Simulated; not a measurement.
A structure of fcc Pb (1 1 1) on rock-salt MgO (1 1 1) (film strained to the substrate, started from cuts of the bulks and a machine-learned relaxation; slabs Mg20O24 and Pb12, which can lie off the formulas) off equilibrium:

```xyz
56
Lattice="6.0155 0.0000 0.0000 3.0078 5.2096 -0.0015 -0.6266 0.6441 25.0293" Properties=species:S:1:pos:R:3 pbc="T T T"
Mg     3.5962     3.1221     2.2140
Mg     6.6165     3.1101     2.1636
Mg     2.1068     0.5162     2.1597
Mg     5.1245     0.5103     2.1621
Mg     6.6144     1.3876     4.6463
Mg     3.6038     1.3852     4.6514
Mg     8.1143     3.9933     4.6485
Mg     5.1105     3.9965     4.6511
Mg     6.6120     4.8630     7.1072
Mg     3.6050     4.8638     7.1095
Mg     5.1092     2.2579     7.1109
Mg     2.1000     2.2573     7.1105
Mg     3.6055     3.1289     9.5721
Mg     6.6131     3.1380     9.5702
Mg     2.1092     0.5183     9.5702
Mg     5.1016     0.5188     9.5706
Mg     0.5993     1.3989    11.9694
Mg     3.6074     1.4265    12.0652
Mg     2.1257     3.9934    12.0721
Mg     5.0921     3.9932    12.0744
O      8.1366     3.9707     1.0885
O      5.1292     3.9891     0.9447
O      6.6084     1.3866     1.0723
O      3.6238     1.3462     0.9803
O      5.1016     2.2629     3.4261
O      2.1086     2.2471     3.4460
O      6.6027     4.8620     3.4278
O      3.6158     4.8556     3.4411
O      2.1008     0.5210     5.8924
O      5.1077     0.5217     5.8843
O      3.6045     3.1258     5.8893
O      6.6113     3.1262     5.8857
O      2.1005     3.9959     8.3467
O      5.1093     3.9952     8.3474
O      0.5967     1.3905     8.3487
O      3.6056     1.3899     8.3486
O      5.1147     2.2615    10.7966
O      2.0986     2.2611    10.7964
O      6.6139     4.8676    10.8186
O      3.6063     4.8727    10.7968
O      2.1126     0.5327    13.2411
O      5.1061     0.5353    13.2382
O      3.6084     3.1386    13.1691
O      6.6183     3.1593    13.2436
Pb     0.6105     1.4536    14.9291
Pb     6.6259     4.9270    14.8112
Pb     3.6259     3.2164    15.3797
Pb     2.6236     4.9930    18.0932
Pb     5.6508     3.2475    18.0951
Pb     2.6279     1.5078    18.0895
Pb     1.6253     3.2509    21.1604
Pb     4.6414     1.5107    21.1546
Pb     4.6418     4.9919    21.1170
Pb     0.6641     1.4695    24.0995
Pb     6.4699     5.1453    24.2784
Pb     3.6915     3.2829    24.3036
```

These are PBE (plane waves to 420 eV, PAW) values and carry that method's errors. No spin–orbit coupling; the runs are not spin-polarised. Its k-point mesh 5×5×1, Fermi–Dirac width 0.05 eV.

Task: What forces act on the atoms (eV/Å, in the order given), and what is the pressure?

Result: 
```json
[
 {"atom": "Mg1", "Fx": "-0.026", "Fy": "0.008", "Fz": "0.118"},
 {"atom": "Mg2", "Fx": "0.040", "Fy": "-0.067", "Fz": "0.108"},
 {"atom": "Mg3", "Fx": "-0.043", "Fy": "0.023", "Fz": "0.192"},
 {"atom": "Mg4", "Fx": "0.048", "Fy": "0.013", "Fz": "0.106"},
 {"atom": "Mg5", "Fx": "0.006", "Fy": "-0.005", "Fz": "0.052"},
 {"atom": "Mg6", "Fx": "-0.003", "Fy": "-0.001", "Fz": "0.046"},
 {"atom": "Mg7", "Fx": "0.003", "Fy": "-0.006", "Fz": "0.058"},
 {"atom": "Mg8", "Fx": "-0.003", "Fy": "-0.007", "Fz": "0.050"},
 {"atom": "Mg9", "Fx": "0.000", "Fy": "0.001", "Fz": "0.017"},
 {"atom": "Mg10", "Fx": "0.000", "Fy": "0.002", "Fz": "0.021"},
 {"atom": "Mg11", "Fx": "0.000", "Fy": "0.000", "Fz": "0.017"},
 {"atom": "Mg12", "Fx": "0.000", "Fy": "0.000", "Fz": "0.022"},
 {"atom": "Mg13", "Fx": "0.006", "Fy": "0.007", "Fz": "-0.009"},
 {"atom": "Mg14", "Fx": "-0.001", "Fy": "-0.028", "Fz": "0.000"},
 {"atom": "Mg15", "Fx": "-0.026", "Fy": "0.022", "Fz": "0.001"},
 {"atom": "Mg16", "Fx": "0.029", "Fy": "0.023", "Fz": "0.001"},
 {"atom": "Mg17", "Fx": "-0.011", "Fy": "-0.001", "Fz": "-0.134"},
 {"atom": "Mg18", "Fx": "0.012", "Fy": "0.067", "Fz": "0.020"},
 {"atom": "Mg19", "Fx": "0.047", "Fy": "-0.021", "Fz": "0.007"},
 {"atom": "Mg20", "Fx": "-0.057", "Fy": "-0.036", "Fz": "-0.010"},
 {"atom": "O21", "Fx": "-0.096", "Fy": "0.046", "Fz": "-0.366"},
 {"atom": "O22", "Fx": "0.062", "Fy": "-0.044", "Fz": "-0.234"},
 {"atom": "O23", "Fx": "0.129", "Fy": "-0.089", "Fz": "-0.350"},
 {"atom": "O24", "Fx": "0.043", "Fy": "0.025", "Fz": "-0.274"},
 {"atom": "O25", "Fx": "0.055", "Fy": "-0.051", "Fz": "-0.182"},
 {"atom": "O26", "Fx": "-0.007", "Fy": "0.033", "Fz": "-0.208"},
 {"atom": "O27", "Fx": "0.033", "Fy": "-0.009", "Fz": "-0.229"},
 {"atom": "O28", "Fx": "-0.037", "Fy": "-0.014", "Fz": "-0.204"},
 {"atom": "O29", "Fx": "0.004", "Fy": "-0.005", "Fz": "-0.013"},
 {"atom": "O30", "Fx": "0.002", "Fy": "-0.006", "Fz": "-0.020"},
 {"atom": "O31", "Fx": "0.005", "Fy": "-0.003", "Fz": "0.000"},
 {"atom": "O32", "Fx": "0.006", "Fy": "-0.001", "Fz": "-0.022"},
 {"atom": "O33", "Fx": "-0.009", "Fy": "0.009", "Fz": "-0.014"},
 {"atom": "O34", "Fx": "0.011", "Fy": "0.011", "Fz": "-0.010"},
 {"atom": "O35", "Fx": "0.002", "Fy": "0.004", "Fz": "-0.041"},
 {"atom": "O36", "Fx": "-0.001", "Fy": "-0.008", "Fz": "-0.014"},
 {"atom": "O37", "Fx": "-0.010", "Fy": "0.013", "Fz": "0.127"},
 {"atom": "O38", "Fx": "0.009", "Fy": "0.009", "Fz": "0.129"},
 {"atom": "O39", "Fx": "0.001", "Fy": "0.014", "Fz": "0.172"},
 {"atom": "O40", "Fx": "0.006", "Fy": "0.000", "Fz": "0.122"},
 {"atom": "O41", "Fx": "-0.140", "Fy": "0.097", "Fz": "0.362"},
 {"atom": "O42", "Fx": "0.156", "Fy": "0.096", "Fz": "0.321"},
 {"atom": "O43", "Fx": "0.005", "Fy": "0.014", "Fz": "0.325"},
 {"atom": "O44", "Fx": "-0.003", "Fy": "-0.141", "Fz": "0.348"},
 {"atom": "Pb45", "Fx": "-0.016", "Fy": "0.046", "Fz": "-0.922"},
 {"atom": "Pb46", "Fx": "0.034", "Fy": "-0.049", "Fz": "-0.732"},
 {"atom": "Pb47", "Fx": "-0.028", "Fy": "-0.117", "Fz": "-0.902"},
 {"atom": "Pb48", "Fx": "0.016", "Fy": "0.029", "Fz": "0.582"},
 {"atom": "Pb49", "Fx": "0.008", "Fy": "0.025", "Fz": "0.578"},
 {"atom": "Pb50", "Fx": "-0.040", "Fy": "-0.075", "Fz": "0.523"},
 {"atom": "Pb51", "Fx": "0.049", "Fy": "0.019", "Fz": "-0.367"},
 {"atom": "Pb52", "Fx": "-0.006", "Fy": "0.031", "Fz": "-0.429"},
 {"atom": "Pb53", "Fx": "-0.034", "Fy": "-0.061", "Fz": "-0.643"},
 {"atom": "Pb54", "Fx": "-0.625", "Fy": "0.468", "Fz": "0.589"},
 {"atom": "Pb55", "Fx": "0.541", "Fy": "-0.293", "Fz": "0.821"},
 {"atom": "Pb56", "Fx": "-0.148", "Fy": "-0.015", "Fz": "0.492"}
]
```

Pressure: 1.04 GPa.
